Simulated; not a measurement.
# Au on the S site in monolayer 1H MoS2

Computed with PBE, PAW (plane waves to 420 eV). Set-up: 48-site cell; 3×3×1 Γ-centred k-points; start: the S site; no spin–orbit coupling; only the neutral state was run.

Neighbours after relaxation, in Å: of the Au atom: Mo 2.72, Mo 2.76, Mo 2.77.

| charge | moment (μB) | point group | largest move off a lattice site (Å) |
|---|---|---|---|
| 0 | 1.0 | Cs | 0.43 |

Point groups are those of the whole cell at tolerances of 0.03 and 0.1 Å ("near" where only the looser one holds); none is given for unsettled states.

All states together cost very roughly 110 core-minutes.
